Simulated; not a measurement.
CdSe under load (space group P6_3mc), r2SCAN with spin-orbit coupling, rigid bands. Condition of this run: uniaxial stress along c of 1.4 GPa (compression positive) (the target of the relaxation). Band gap 1.08 eV, N_c = 9.12e17 cm⁻³ and N_v = 1.62e19 cm⁻³ at 300 K, conductivity masses along x (a = (4.34, 0.00, 0.00) Å; b = (-2.17, 3.76, 0.00) Å; c = (0.00, 0.00, 6.84) Å) of 0.113 mₑ (electrons) and 1.18 mₑ (holes). Take k_BT = 0.02585 eV.

Q: What thermal injection velocity √(2k_BT/πm) limits a ballistic channel along the direction named?

A: 1.60e7 cm/s for electrons and 4.95e6 cm/s for holes, a ratio of √(m_h/m_e) = 3.23, for dilute carriers.

Q: Find the intrinsic carrier density and the intrinsic Fermi level.

A: n_i = √(N_c N_v) exp(−E_g/2k_BT) = 3.84e18 × exp(−20.89) = 3.3e9 cm⁻³. The level lies (k_BT/2) ln(N_v/N_c) = 37 meV from mid-gap (positive towards the conduction band). Each 0.1 eV added to the gap lowers n_i by a factor of 6.9.

Rigid bands with the computed gap; masses take one relaxation time for all states. Geometry: cell and atoms relaxed with PBEsol.
